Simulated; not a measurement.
# BN (R3m, No. 160, 2 atoms in the cell; start mp-13150; layered rhombohedral BN): band gap by level of theory

No measured value is used here.

Problem. Put these levels in order of the band gap that they give for BN (R3m, No. 160, 2 atoms in the cell; start mp-13150; layered rhombohedral BN), smallest first: HSE06, LDA, PBE0, r²SCAN.

Solution. LDA (3.98 eV), r²SCAN (4.67 eV), HSE06 (5.43 eV), PBE0 (6.17 eV)

Computed values are for a static lattice.  Values are at the PBE-D3(BJ) cell. Cutoffs and k meshes differ between the levels. The program's density-functional and Hartree–Fock values are scalar-relativistic unless marked +SOC, with PAW data made under PBE.

A start named mp-… is a Materials Project structure, which need not be a measured phase.
